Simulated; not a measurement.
**F on the 1x1 (11-20) surface of corundum (cut with top plane 3 O), one in a 1x1 cell, started at the site 'top O #2'**

Host crystal: corundum, with a band gap (PBE, scalar-relativistic without spin-orbit coupling).

Level of theory: PBE (plane waves to 420 eV, PAW).

Slab: 31 atoms, 6.6 Å thick at the start under the adsorbate (thin: gaps and levels are the slab's own); k 4x3x1, smearing 0.01 eV, dipole-corrected; 13 atoms held, the rest relaxed; no symmetry held; spin-polarised, ending with about 1.0 μB a cell; orders that need a larger cell were not tried, no spin-orbit, no U, no dispersion correction. At the end it is bonded to Al. In PBE this state lies 0.03 eV over the lowest of the starts that converged ('top Al').

- energy of the end state, in which the adsorbate broke or entered a bond of the host, against ½ F2(g): -2.32 eV
- gap of the slab on its k-mesh: 0.09 eV
- highest filled level below the top vacuum level: 7.56 eV
- change of the step from the bottom to the top vacuum level, against the clean slab: 0.69 eV
- energy released by relaxation: 7.73 eV
- height of the binding atom over the mean of the host atoms within 0.3 Å of the top one: 120.6 pm
- magnetic moment of the cell: 1.00 μB
- largest move of a host atom: 0.78 Å
- caution: the clean host was not checked against rearrangement in a larger or rattled cell
- note: in the relaxation the adsorbate left its starting site by 2.3 Å
- cost: roughly 60 core-minutes

A negative adsorption energy means that the adsorbate is more stable on the surface than in its reference.
